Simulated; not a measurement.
Given:

```
CELL_PARAMETERS angstrom
      0.06376     2.71674     2.71674
      2.71674     0.06376     2.71674
      2.71674     2.71674     0.06376
ATOMIC_POSITIONS crystal
  Si 0.00167 0.00167 0.00167
  Si 0.24833 0.24833 0.24833
```

All values below come from r2SCAN with spin-orbit coupling, rigid bands (plane waves, PAW). Condition of this run: biaxial stress in (111) of 5.4 GPa (compression positive) (the target of the relaxation). How the cell was made: cell and atoms relaxed with PBEsol, then loaded as said.

Predict the electron conductivity mass at 300 K from the diagonal element along a Cartesian axis (n e² τ/σ_xx).

0.30 mₑ.

Predict the hole conductivity mass at 300 K from the diagonal element along a Cartesian axis (n e² τ/σ_xx).

0.31 mₑ.

And the band gap?

0.48 eV at this level; semilocal functionals usually fall short of the measured gap.

The diagonal elements are equal by symmetry, but the conductivity isn't isotropic: under this stress electrons are lighter along [111] than in the (111) plane, and holes are heavier. Rigid bands, one relaxation time for all states, no polarons. Geometry: cell and atoms relaxed with PBEsol.
